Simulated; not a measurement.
The parent structure is BeS in the zinc blende structure (space group F-43m, No. 216; a = 4.876 Å).

Computed with PBE, no spin-orbit coupling, earlier PAW set.

One change was made to it. Results:

The band gap becomes zero (base: 3.15 eV); the lattice parameter a falls by 0.717 Å, from 4.876 Å to 4.159 Å.

Name the change that was made.
A) S → Se
B) S → C
C) Be → Ba

B, S → C. For comparison, the band gap in the other runs: Be → Ba gives 2.75 eV; S → Se gives 2.67 eV.

No phonon test of stability was made. As relaxed here, BeC and BaS are hypothetical phases, not in the database extracts checked. The final runs are not spin-polarised.
